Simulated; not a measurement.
Take GaSe in the beta-GaS type structure (space group P6_3/mmc, No. 194; a = 3.754 Å, c = 16.118 Å; layered, stacked along the Cartesian z axis) as the base. Axes: x lies along a and z along c of the hexagonal cell.

Calculations: unnamed code, r2SCAN+rVV10, PAW, cutoff 500 eV, spin-orbit coupling left out.

Strains are applied to the cell and any free atomic positions relax; under biaxial strain the out-of-plane vector relaxes too.

One change was made to it. Results:

The electron mass goes from 0.15 mₑ along c, 0.14 mₑ across (at Γ) to 0.13 mₑ (at Γ); the band gap shrinks by 0.363 eV to 1.10 eV.

Which change produced these results?
A) biaxial strain +1.47 %, plane normal [001], relaxed out of plane
B) biaxial strain +4.43 %, plane normal [001], relaxed out of plane
C) biaxial strain +4.59 %, plane normal [001], relaxed out of plane

A, biaxial strain +1.47 %, plane normal [001], relaxed out of plane. For comparison, the band gap in the other runs: biaxial strain +4.59 %, plane normal [001], relaxed out of plane gives 0.43 eV; biaxial strain +4.43 %, plane normal [001], relaxed out of plane gives 0.46 eV.

Effective masses come from finite differences of ±0.01 Å⁻¹. Stability against distortions was not tested.
